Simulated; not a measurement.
CuI (F-43m), PBEsol with spin-orbit coupling, rigid bands. Condition of this run: spin-orbit coupling switched on. Band gap 1.00 eV, N_c = 1.35e18 cm⁻³ and N_v = 2.60e19 cm⁻³ at 300 K, conductivity masses of 0.149 mₑ (electrons) and 0.666 mₑ (holes). Take k_BT = 0.02585 eV.

Task: Find the intrinsic carrier density and the intrinsic Fermi level.

Result: n_i = √(N_c N_v) exp(−E_g/2k_BT) = 5.92e18 × exp(−19.34) = 2.4e10 cm⁻³. The level lies (k_BT/2) ln(N_v/N_c) = 38 meV from mid-gap (positive towards the conduction band). Each 0.1 eV added to the gap lowers n_i by a factor of 6.9.

Task: What built-in voltage has an abrupt junction with N_A = 1e16 and N_D = 1e17 cm⁻³, all dopants ionised?

Result: V_bi = E_g/e − (k_BT/e) ln(N_c N_v/(N_A N_D)) = 1.00 − 0.02585 × 10.47 = 0.73 V, for the computed gap.

Task: What thermal injection velocity √(2k_BT/πm) limits a ballistic channel?

Result: 1.39e7 cm/s for electrons and 6.59e6 cm/s for holes, a ratio of √(m_h/m_e) = 2.11, for dilute carriers.

Rigid bands with the computed gap; masses take one relaxation time for all states.
